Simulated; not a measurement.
Start of a relaxation of (GaP)2/(InP)2 zinc blende (001) superlattice on InP:

```
CELL_PARAMETERS angstrom
      4.21475     0.00000     0.00000
      0.00000     4.21475     0.00000
      0.00000     0.00000    11.14704
ATOMIC_POSITIONS crystal
  Ga 0.00000 0.00000 0.00000
  P  0.50000 0.00000 0.11643
  Ga 0.50000 0.50000 0.23286
  P  0.00000 0.50000 0.34928
  In 0.00000 0.00000 0.48286
  P  0.50000 0.00000 0.61643
  In 0.50000 0.50000 0.75000
  P  0.00000 0.50000 0.88357
```

Calculation: PBE (plane waves to 420 eV, PAW). No spin–orbit coupling. Its k-point mesh 6×6×2, Fermi–Dirac width 0.01 eV.

Held fixed: cell quantities a, b, angles; free forces relaxed under 0.02 eV/Å.

Task: What does it relax into, and how much energy is released?

Result: The energy falls by 0.008 eV, and the end has space group P-4m2, which the start had and the run cannot lower.

```
CELL_PARAMETERS angstrom
      4.21475     0.00000     0.00000
      0.00000     4.21475     0.00000
      0.00000     0.00000    11.05039
ATOMIC_POSITIONS crystal
  Ga 0.00000 0.00000 0.00096
  P  0.50000 0.00000 0.11643
  Ga 0.50000 0.50000 0.23189
  P  0.00000 0.50000 0.34650
  In 0.00000 0.00000 0.48189
  P  0.50000 0.00000 0.61643
  In 0.50000 0.50000 0.75097
  P  0.00000 0.50000 0.88636
```
